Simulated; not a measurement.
A periodic model of amorphous Sr18Ti18O54:

```xyz
90
Lattice="11.0580 0.0000 0.0000 0.0000 11.0580 0.0000 0.0000 0.0000 11.0580" Properties=species:S:1:pos:R:3 pbc="T T T"
Sr     5.6716     0.1437     2.4148
Sr     4.7481     4.4585     2.8765
Sr     6.4044     6.9982     4.9818
Sr     3.0888     4.5939     8.8522
Sr     3.2191     9.4041    10.7193
Sr     1.0541    10.6170     7.4312
Sr     8.4783     1.3303     8.2966
Sr     3.4610     8.1221     3.4207
Sr     1.2814     4.0131     2.1346
Sr     9.0039     2.3255     1.8901
Sr     8.7386     5.9024     1.2029
Sr     6.1537    10.6739     5.9960
Sr     8.7475     8.6083     7.2944
Sr     3.8344     8.1374     7.0248
Sr     6.4300     4.0981    10.4035
Sr    10.9005     2.8701     6.1598
Sr     9.4906     9.7868     0.5862
Sr     1.1585     0.1310     2.9120
Ti     0.2382     6.5388     9.1993
Ti     0.6345     1.2737    10.6283
Ti     6.7289    10.4385    10.1248
Ti     9.1302     8.3092     3.5874
Ti     9.7448     5.4223     4.3857
Ti    10.2585     3.7958     9.7544
Ti     7.9944     4.8628     7.0947
Ti     5.4137     3.0404     6.7733
Ti     3.5327     1.9797     0.0245
Ti     1.0286     7.5221     1.2829
Ti     3.2391     1.8634     5.0316
Ti     4.2943     0.8359     8.5442
Ti     7.1239     2.8945     4.5784
Ti     2.6138     4.9628     5.4540
Ti     9.2748     0.1640     4.5704
Ti     6.0763     7.1435     9.1987
Ti     0.7291     7.2242     6.0855
Ti     6.1198     7.8822     1.3360
O      8.4107     6.4855     3.5997
O      4.7963     9.1555     1.6485
O      3.4525    10.3308     8.3199
O     11.0097     7.7653     7.7387
O      6.3830     4.5456     5.9945
O      1.3687     7.3330    10.4566
O      1.7867     9.0935     1.7224
O      8.3585    10.0136     9.4159
O     10.7013     1.9592     9.1116
O      7.7259     8.5251     1.9936
O     10.3506     1.4913     4.0518
O      5.8939     8.8130    10.3777
O      0.4322     3.4170    11.0436
O      7.0224     5.5662     8.5313
O      5.2547     2.6467     4.6477
O      2.1119     1.4987     1.0283
O      2.8587     2.0082     9.3762
O      7.3352     0.2549     0.5531
O      1.6762     8.6792     5.7277
O      8.8079     3.9264     5.1671
O      7.6178     0.9968     4.0672
O      3.8378     5.9818     4.7122
O      9.1936     3.7283     7.9586
O      4.3512     1.2864     6.6992
O      8.7302     6.2982     6.3957
O     10.5685     0.8109     0.8991
O      5.5510     6.7270     2.5933
O      0.5470     5.2103     5.2312
O      5.2719     3.0168     8.5785
O      7.0235     2.1009     6.5147
O      7.0646     3.5199     2.8768
O      6.1209     0.2835     8.5648
O     10.4758     7.4492     4.6605
O      6.5997     6.4872     0.0157
O     10.3200     7.6845     1.7178
O      2.5741     3.4692     4.1251
O      3.5001     0.6826     3.7243
O      1.9814     6.2891     2.1493
O      4.9557     8.9381     5.0855
O      8.1202     9.1163     4.8860
O      4.6397     0.5607    10.7543
O     10.1261     4.5711     2.8334
O      1.7088     1.2971     5.8176
O      9.6080     0.0462     6.4061
O      9.8532     6.0352    10.0541
O      1.0243    10.7259     9.9425
O      4.3702     6.6999     9.0638
O      9.9780    10.0236     3.2704
O      8.7396     3.5839    10.8249
O      0.6735     4.8484     8.7394
O      2.1841     6.2641     6.8728
O      4.2479     3.5553     0.5727
O      3.5050     3.8118     6.5766
O      6.3654     8.1421     7.6710
```

All values below come from PBE, scalar-relativistic without spin-orbit coupling (plane waves to 420 eV, PAW).

A CHGNet melt-quench gave the starting glass, which DFT then relaxed. O atoms were pushed apart under 1.9 Å during the dynamics, to hinder bonds among them. The hot cell started wider than the set density and was brought back towards it in steps. It is the lowest in DFT energy of 4 quenches. It is a model cell: composition and starting density were chosen by hand, and all elements were melted together. No dispersion term was used. A short ab initio anneal came between quench and relaxation. Its density started from a set value of 4.38 and ended at 4.06 g/cm³. The simulated quench (nominally 99 K/ps over its main leg) is rapid and tends to freeze in more defects than a deposited or slowly cooled glass has. A cell of this size samples the disorder only roughly. The volume was free in the relaxation, at fixed shape. Stress components on the final sampling reach 1.8 GPa.

Neighbours within Sr-Sr 4.18 Å, Sr-Ti 3.65 Å, Sr-O 3.06 Å, Ti-Ti 3.12 Å, Ti-O 2.58 Å, O-O 1.58 Å count as bonded. Two cations that share two anions don't count as bonded, nor two that share one unless they lie closer than Sr-Sr 4.07 Å, Sr-Ti 3.55 Å, Ti-Ti 3.04 Å.

Task: Give the coordination numbers, mean bond lengths and angles.

Result: 
The mean coordination of Sr by anions is 6.11 (5 with 5, 7 with 6, 5 with 7, 1 with 8); 37 close contacts or bonds to cations besides and the mean coordination of Ti by anions is 5.22 (3 with 4, 8 with 5, 7 with 6); 11 close contacts or bonds to cations besides. The mean coordination of O is 3.78 (16 with 3, 34 with 4, 4 with 5) and the mean Sr-O bond is 2.584 Å (spread 0.151 Å, 110 counted). The mean Ti-O bond is 1.972 Å (spread 0.181 Å, 94 counted). The mean Sr-Sr close contact is 3.831 Å (spread 0.154 Å, 14 counted) and the mean Sr-Ti close contact is 3.506 Å (spread 0.037 Å, 9 counted). The bond angle at Sr is mean 98.3°, spread 33.1°. The bond angle at Ti is mean 102.6°, spread 29.5°. The bond angle at O is mean 109.2°, spread 20.1°.

Task: What Bader charges do the atoms carry, from a run on the zone centre alone?

Result: Means (range): Sr +1.59 e (+1.56 to +1.62), Ti +2.15 e (+2.07 to +2.22), O -1.25 e (-1.44 to -1.16).
```tsv
atom	charge (e)
Sr1	+1.61
Sr2	+1.59
Sr3	+1.58
Sr4	+1.62
Sr5	+1.62
Sr6	+1.62
Sr7	+1.58
Sr8	+1.57
Sr9	+1.59
Sr10	+1.60
Sr11	+1.58
Sr12	+1.57
Sr13	+1.59
Sr14	+1.56
Sr15	+1.58
Sr16	+1.61
Sr17	+1.59
Sr18	+1.62
Ti19	+2.11
Ti20	+2.15
Ti21	+2.13
Ti22	+2.22
Ti23	+2.19
Ti24	+2.20
Ti25	+2.15
Ti26	+2.18
Ti27	+2.07
Ti28	+2.09
Ti29	+2.16
Ti30	+2.17
Ti31	+2.18
Ti32	+2.14
Ti33	+2.12
Ti34	+2.15
Ti35	+2.15
Ti36	+2.14
O37	-1.20
O38	-1.30
O39	-1.21
O40	-1.27
O41	-1.24
O42	-1.25
O43	-1.26
O44	-1.27
O45	-1.26
O46	-1.25
O47	-1.21
O48	-1.25
O49	-1.23
O50	-1.22
O51	-1.24
O52	-1.24
O53	-1.20
O54	-1.27
O55	-1.19
O56	-1.25
O57	-1.29
O58	-1.19
O59	-1.28
O60	-1.22
O61	-1.18
O62	-1.25
O63	-1.24
O64	-1.31
O65	-1.24
O66	-1.25
O67	-1.23
O68	-1.23
O69	-1.19
O70	-1.31
O71	-1.28
O72	-1.30
O73	-1.21
O74	-1.24
O75	-1.44
O76	-1.25
O77	-1.27
O78	-1.23
O79	-1.25
O80	-1.32
O81	-1.16
O82	-1.22
O83	-1.21
O84	-1.23
O85	-1.30
O86	-1.19
O87	-1.24
O88	-1.31
O89	-1.23
O90	-1.28
```
